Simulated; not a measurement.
The reference is Be₂C (space group Fm-3m, No. 225; a = 4.328 Å). Axes: x, y, z lie along the cube axes.

Method: PBE, PAW, cutoff 420 eV, no spin-orbit coupling.

Modification: the cell is compressed by 3.00 % along z with no lateral relaxation; the atoms relax in the strained cell.

Task: Predict the stress tensor and what it implies for the stiffness.

Result: Stress of the strained cell less that of the base (GPa, compression positive):
```
   0.72    0.00    0.00
   0.00    0.72    0.00
   0.00    0.00   18.20
```

Then −Δσ_ii/ε with ε = -0.0300 gives secant stiffness values (nonlinear terms included at this strain): C33 ≈ 607 GPa, C13 ≈ 24 GPa and C23 ≈ 24 GPa.

As a check, the harmonic strain energy −½ V₀ Δσ:ε is 12 meV/atom; the computed energy rise is 11 meV/atom.

No phonon test of stability was made.
